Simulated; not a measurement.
Cell and atoms of amorphous silicon oxynitride (Si30N38O3):

```yaml
crystal:
  lattice:
    - [9.39934, 0.04052, -0.10201]
    - [0.04052, 9.28474, 0.26171]
    - [-0.10201, 0.26171, 9.24847]
  atoms:
    - { symbol: Si, position: [0.66921, 0.91185, 0.32922] }
    - { symbol: Si, position: [0.37491, 0.76615, 0.17124] }
    - { symbol: Si, position: [0.23715, 0.21146, 0.19386] }
    - { symbol: Si, position: [0.75743, 0.42259, 0.99018] }
    - { symbol: Si, position: [0.34918, 0.64438, 0.54536] }
    - { symbol: Si, position: [0.85716, 0.54330, 0.46966] }
    - { symbol: Si, position: [0.83627, 0.65672, 0.18029] }
    - { symbol: Si, position: [0.29836, 0.11877, 0.89741] }
    - { symbol: Si, position: [0.51957, 0.90299, 0.91489] }
    - { symbol: Si, position: [0.51445, 0.09349, 0.14554] }
    - { symbol: Si, position: [0.27516, 0.51777, 0.19550] }
    - { symbol: Si, position: [0.27792, 0.65703, 0.89484] }
    - { symbol: Si, position: [0.84709, 0.14513, 0.17931] }
    - { symbol: Si, position: [0.36929, 0.97969, 0.39304] }
    - { symbol: Si, position: [0.99262, 0.17472, 0.96672] }
    - { symbol: Si, position: [0.96942, 0.37885, 0.72468] }
    - { symbol: Si, position: [0.10090, 0.09697, 0.66843] }
    - { symbol: Si, position: [0.57799, 0.38181, 0.55583] }
    - { symbol: Si, position: [0.92660, 0.67406, 0.85732] }
    - { symbol: Si, position: [0.83663, 0.89006, 0.96390] }
    - { symbol: Si, position: [0.27252, 0.35391, 0.66022] }
    - { symbol: Si, position: [0.05781, 0.31022, 0.41576] }
    - { symbol: Si, position: [0.04905, 0.00877, 0.37724] }
    - { symbol: Si, position: [0.07912, 0.70800, 0.32832] }
    - { symbol: Si, position: [0.61412, 0.57973, 0.27896] }
    - { symbol: Si, position: [0.09345, 0.63187, 0.64901] }
    - { symbol: Si, position: [0.87071, 0.86421, 0.60197] }
    - { symbol: Si, position: [0.42532, 0.35882, 0.97114] }
    - { symbol: Si, position: [0.59946, 0.06139, 0.59816] }
    - { symbol: Si, position: [0.35920, 0.87710, 0.68717] }
    - { symbol: N, position: [0.68224, 0.07913, 0.22635] }
    - { symbol: N, position: [0.71389, 0.52376, 0.13542] }
    - { symbol: N, position: [0.16947, 0.16700, 0.02514] }
    - { symbol: N, position: [0.22219, 0.05902, 0.31682] }
    - { symbol: N, position: [0.31288, 0.49981, 0.01008] }
    - { symbol: N, position: [0.93539, 0.38644, 0.53459] }
    - { symbol: N, position: [0.18124, 0.37085, 0.27328] }
    - { symbol: N, position: [0.10532, 0.70261, 0.82192] }
    - { symbol: N, position: [0.52528, 0.94049, 0.73253] }
    - { symbol: N, position: [0.35296, 0.27927, 0.81690] }
    - { symbol: N, position: [0.43457, 0.60308, 0.26804] }
    - { symbol: N, position: [0.90675, 0.72678, 0.02991] }
    - { symbol: N, position: [0.98352, 0.86013, 0.31531] }
    - { symbol: N, position: [0.41685, 0.25513, 0.14836] }
    - { symbol: N, position: [0.40899, 0.45672, 0.56807] }
    - { symbol: N, position: [0.87093, 0.28817, 0.05350] }
    - { symbol: N, position: [0.20150, 0.69454, 0.19109] }
    - { symbol: N, position: [0.17768, 0.23108, 0.55442] }
    - { symbol: N, position: [0.71520, 0.93859, 0.50931] }
    - { symbol: N, position: [0.01683, 0.97861, 0.56401] }
    - { symbol: N, position: [0.64679, 0.23195, 0.62740] }
    - { symbol: N, position: [0.96557, 0.17222, 0.32247] }
    - { symbol: N, position: [0.39063, 0.78147, 0.98513] }
    - { symbol: N, position: [0.67239, 0.50556, 0.44999] }
    - { symbol: N, position: [0.45517, 0.05650, 0.97976] }
    - { symbol: N, position: [0.99262, 0.19784, 0.78270] }
    - { symbol: N, position: [0.17474, 0.63985, 0.48513] }
    - { symbol: N, position: [0.90869, 0.02917, 0.04595] }
    - { symbol: N, position: [0.86341, 0.49256, 0.84126] }
    - { symbol: N, position: [0.13584, 0.45934, 0.71942] }
    - { symbol: N, position: [0.47110, 0.92062, 0.25150] }
    - { symbol: N, position: [0.94841, 0.57573, 0.30908] }
    - { symbol: N, position: [0.35744, 0.68791, 0.72855] }
    - { symbol: N, position: [0.91316, 0.67611, 0.58908] }
    - { symbol: N, position: [0.23964, 0.00438, 0.76447] }
    - { symbol: N, position: [0.36513, 0.83462, 0.50730] }
    - { symbol: N, position: [0.85070, 0.84518, 0.78731] }
    - { symbol: N, position: [0.70433, 0.74442, 0.27489] }
    - { symbol: O, position: [0.46788, 0.09459, 0.47414] }
    - { symbol: O, position: [0.66731, 0.87774, 0.00144] }
    - { symbol: O, position: [0.59463, 0.37835, 0.93422] }
```

Methods: PBE, scalar-relativistic without spin-orbit coupling; r2SCAN, scalar-relativistic without spin-orbit coupling; HSE06, scalar-relativistic without spin-orbit coupling. Neutral PBE cell, which sets geometry, pressure and energy: sampling: a 2×2×2 Γ-centred mesh; Fermi-Dirac width 0.02 eV; no spin polarisation. Exact exchange is cut at the faces of this 9 Å cell, which leaves hybrid gaps a finite-size error.

Preparation: random packing, a CHGNet melt and quench, and a DFT relaxation. O and N atoms were pushed apart during the dynamics, to hinder bonds among them. The hot cell started wider than the set density and was brought back towards it in steps. It is the lowest in DFT energy of 2 quenches. It is a model cell: composition and starting density were chosen by hand, and all elements were melted together. No dispersion term was used. The simulated quench is rapid and tends to freeze in more defects than a deposited or slowly cooled glass has. One small periodic cell is one sample of the glass; other quenches scatter about these values. The volume was held where the preparation left it and the shape relaxed.

Question: Give the pressure and the spacing of the highest filled and lowest empty levels.

Answer: 
* **Pressure on a 2×2×2 Γ-centred mesh**: 1.93 GPa
* **Largest force and stress component on that mesh (the relaxation ran on the zone centre alone)**: 0.10 eV/Å and 2.0 GPa
* **Level gap on a 2×2×2 Γ-centred mesh (PBE)**: 2.56 eV
* **Level gap at the zone centre (PBE)**: 2.68 eV
* **Level gap at the zone centre (r2SCAN)**: 3.12 eV
* **Level gap at the zone centre (HSE06)**: 4.06 eV
* **Distance between the nearest levels spread over more than a fifth of the atoms or a third of the atoms of their main element (six at least) (PBE, zone centre)**: 3.01 eV

Question: At PBE and the zone centre, how localised are the states just below and above the Fermi level (participation number: the atoms over which a state spreads)?

Answer: The highest filled state is spread over 8.7 atoms' worth, largest on N60, with weights by element (charge in smoothed Voronoi cells) N 0.90, Si 0.10, O 0.00. The lowest empty state is spread over 13.4 atoms' worth, largest on Si5, with weights by element (charge in smoothed Voronoi cells) Si 0.50, N 0.47, O 0.03.

At PBE the levels at the filled edge of the gap are localised (band-tail or defect states), and the nearest spread-out levels lie 3.0 eV apart at the zone centre.

Cut-offs for bonds: Si-Si 2.60 Å, Si-N 2.10 Å, Si-O 2.12 Å, N-N 1.70 Å, N-O 1.64 Å, O-O 1.58 Å. Two cations that share two anions don't count as bonded, nor two that share one unless they lie closer than Si-Si 2.38 Å.

Added carriers, by PBE, scalar-relativistic without spin-orbit coupling run with an electronic-structure code on the zone centre alone. Charged cells keep the cell fixed and stand in a uniform background, with no image correction, at a width of 0.01 eV; where the count is odd the moment is locked at 1 μB, unless the neutral cell bore moments. Each starts from the undistorted neutral geometry alone. PBE's self-interaction favours spread-out carriers, so it can miss traps that a hybrid finds.

Question: What happens at PBE when the cell takes an extra electron and the atoms relax?

Answer: Relaxation lowers the charged cell by 0.72 eV. The largest moves are N66 0.44 Å, Si5 0.20 Å, N41 0.15 Å, Si30 0.14 Å. The level that holds the added charge spreads over 4.4 atoms' worth, most on Si5 (weight 0.44): a localised (trapped) carrier, which neighbours of that atom can share. No bond crosses its cut-off with a change of over 0.15 Å. Made neutral again at that geometry, the cell lies +1.00 eV from the neutral start.

Question: What happens at PBE when the cell takes a hole and the atoms relax?

Answer: Relaxation lowers the charged cell by 0.19 eV. The largest moves are N38 0.16 Å, N60 0.11 Å, Si16 0.09 Å, Si26 0.08 Å. The level that was emptied spreads over 5.3 atoms' worth, most on N60 (weight 0.35): a localised (trapped) carrier, which neighbours of that atom can share. No bond crosses its cut-off with a change of over 0.15 Å. Made neutral again at that geometry, the cell lies +0.47 eV from the neutral start.

A PBE run started with 1 μB on atoms that lack a bond or may hold spare charge lost its moments; other starts weren't tried.
